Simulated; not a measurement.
Start of a relaxation of (Zn,Cd)O alloy cell CdZnO2 (wurtzite start), prepared with a machine-learned potential:

```
CELL_PARAMETERS angstrom
      6.96766     0.00065     0.00160
     -3.48327     6.03656     0.00028
      0.00255     0.00198    11.13769
ATOMIC_POSITIONS crystal
  Zn 0.16750 0.33379 0.98897
  Cd 0.16976 0.33714 0.50788
  Zn 0.16045 0.83031 0.98841
  Cd 0.16192 0.82853 0.50950
  Cd 0.66805 0.33893 0.99389
  Cd 0.66945 0.34182 0.50392
  Zn 0.66864 0.82996 0.99382
  Zn 0.66550 0.82673 0.50324
  Cd 0.32890 0.16112 0.23834
  Zn 0.33107 0.16605 0.75901
  Cd 0.33615 0.67146 0.23996
  Zn 0.33904 0.66833 0.75908
  Cd 0.83430 0.16069 0.24542
  Cd 0.83039 0.15913 0.75094
  Zn 0.83541 0.67342 0.24356
  Zn 0.83173 0.67117 0.75271
  O  0.16736 0.33658 0.16692
  O  0.19210 0.34746 0.70785
  O  0.13881 0.81728 0.16981
  O  0.16843 0.83279 0.71062
  O  0.68228 0.35868 0.19399
  O  0.65399 0.34513 0.70724
  O  0.67873 0.82030 0.17298
  O  0.65324 0.80695 0.68636
  O  0.33163 0.16334 0.43700
  O  0.31134 0.15412 0.93809
  O  0.35647 0.68028 0.44143
  O  0.33671 0.67010 0.93983
  O  0.82117 0.14202 0.44948
  O  0.84165 0.15312 0.94956
  O  0.82508 0.68287 0.42756
  O  0.84277 0.69041 0.93062
```

All values below come from PBE (plane waves to 420 eV, PAW). Spin–orbit coupling is left out. Its k-point mesh 4×4×2, Fermi–Dirac width 0.01 eV.

Held fixed: nothing of the cell; free forces relaxed under 0.03 eV/Å.

Q: What does it relax into, and how much energy is released?

A: The energy falls by 0.040 eV, and the end has space group P1.

```
CELL_PARAMETERS angstrom
      6.92082    -0.00191     0.01203
     -3.46207     6.01719    -0.00027
      0.01922     0.01059    11.11540
ATOMIC_POSITIONS crystal
  Zn 0.16715 0.33374 0.98971
  Cd 0.17186 0.33991 0.50886
  Zn 0.16082 0.83074 0.98908
  Cd 0.16096 0.82901 0.51000
  Cd 0.66999 0.34127 0.99483
  Cd 0.66910 0.34459 0.50249
  Zn 0.66913 0.83091 0.99479
  Zn 0.66516 0.82717 0.50180
  Cd 0.32735 0.15912 0.23881
  Zn 0.33181 0.16547 0.75888
  Cd 0.33455 0.67061 0.24083
  Zn 0.33945 0.66808 0.75867
  Cd 0.83417 0.15871 0.24827
  Cd 0.82817 0.15595 0.74870
  Zn 0.83458 0.67227 0.24365
  Zn 0.83171 0.67034 0.75233
  O  0.16663 0.33577 0.16774
  O  0.19087 0.34634 0.70840
  O  0.13956 0.81709 0.17019
  O  0.16908 0.83278 0.71057
  O  0.68241 0.35697 0.19447
  O  0.65535 0.34491 0.70543
  O  0.67810 0.82044 0.17377
  O  0.65330 0.80568 0.68469
  O  0.33005 0.16306 0.43622
  O  0.31356 0.15507 0.93867
  O  0.35540 0.68110 0.44027
  O  0.33705 0.67013 0.94023
  O  0.82260 0.14440 0.45054
  O  0.84084 0.15364 0.94793
  O  0.82654 0.68437 0.42653
  O  0.84271 0.69036 0.93064
```
